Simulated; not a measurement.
# A computed series for HfO2: pressure series

Start from HfO2 (space group P2_1/c, No. 14; a = 5.1617 Å, b = 5.2125 Å, c = 5.3528 Å, α = γ = 90.00°, β = 99.66°).

Cell and atoms are relaxed at each pressure.

Levels (PAW, earlier PAW set): PBE (420 eV, no spin-orbit coupling); PBEsol (420 eV, without spin-orbit coupling).

The base cell above is that of PBE; each level relaxes its own structures.

```
case               volume per atom, PBE  volume per atom, PBEsol
-----------------  --------------------  -----------------------
pressure 0.9 GPa               11.78 Å³                 11.37 Å³
pressure 2.1 GPa               11.70 Å³                 11.30 Å³
pressure 4.5 GPa               11.55 Å³                 11.14 Å³
pressure 9 GPa                 11.24 Å³                 10.83 Å³
pressure 15 GPa                10.85 Å³                 10.47 Å³
pressure 22.5 GPa              10.42 Å³                 10.06 Å³
pressure 30 GPa                10.02 Å³                  9.55 Å³
```

PBE lies above PBEsol in every row, by 0.36 Å³ to 0.47 Å³. They put the cases in the same order.

Load acts through the strain it causes; cell and atoms are relaxed under it. Whether these cells are dynamically stable was not tested. No other phases were tried under pressure. With PBEsol the structure jumps between 22.5 GPa and 30 GPa, to a form whose cell angles are all close to 90°. With PBE it stays clearly monoclinic and shrinks smoothly up to 30 GPa, so the two levels' volumes at 30 GPa belong to different forms.
